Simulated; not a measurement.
Start from ZnS in the wurtzite structure (space group P6_3mc, No. 186; a = 3.845 Å, c = 6.306 Å). Axes: x lies along a and z along c of the hexagonal cell.

The change: compressive biaxial strain of 1.34 % in the plane normal to [001], as in epitaxy on a mismatched substrate; the out-of-plane cell vector and the atoms relax.

Levels (PAW, earlier PAW set): PBE (420 eV, no spin-orbit coupling); r2SCAN (500 eV, scalar-relativistic without spin-orbit coupling); HSE06 (420 eV, no spin-orbit coupling); PBE+SOC (420 eV, spin-orbit coupling included).

One geometry, relaxed with PBE, under each level:

Notes on the quantities. electron mass: principal values; hole mass: principal values.

The valence-band top lists the three highest levels at Γ (Kramers pairs under SOC), from the VBM.

```json
[
 {"level": "PBE", "band gap": "2.09 eV", "lowest conduction level above the VBM at special points": "Γ 2.09 eV; L 3.45 eV; A 3.59 eV; M 3.73 eV", "valence-band top at Γ": "0.00, 0.00, -0.19 eV", "electron mass": "0.15, 0.19, 0.19 mₑ (at Γ)", "hole mass": "–", "pressure": "13.5 kbar"},
 {"level": "r2SCAN", "band gap": "?", "lowest conduction level above the VBM at special points": "?", "valence-band top at Γ": "–", "electron mass": "?", "hole mass": "–", "pressure": "?"},
 {"level": "HSE06", "band gap": "3.31 eV", "lowest conduction level above the VBM at special points": "Γ 3.31 eV; L 4.59 eV; A 4.86 eV", "valence-band top at Γ": "–", "electron mass": "–", "hole mass": "–", "pressure": "–"},
 {"level": "PBE+SOC", "band gap": "2.07 eV", "lowest conduction level above the VBM at special points": "Γ 2.07 eV; L 3.43 eV; A 3.57 eV; M 3.71 eV", "valence-band top at Γ": "0.00, -0.04, -0.21 eV", "electron mass": "0.15, 0.19, 0.19 mₑ (at Γ)", "hole mass": "0.32, 0.32, 1.6 mₑ (at Γ)", "pressure": "13.4 kbar"}
]
```

Give the withheld r2SCAN results.


- r2SCAN, band gap: 2.65 eV
- r2SCAN, lowest conduction level above the VBM at special points: Γ 2.65 eV; L 3.86 eV; A 4.13 eV; M 4.12 eV
- r2SCAN, electron mass: 0.17, 0.21, 0.21 mₑ (at Γ)
- r2SCAN, pressure: -8.1 kbar

Single points use the geometry relaxed with PBE. Their cutoffs differ, which shifts pressures a little. The spin-orbit shifts are approximate. Effective masses come from finite differences of ±0.01 Å⁻¹. Stability against distortions was not tested.
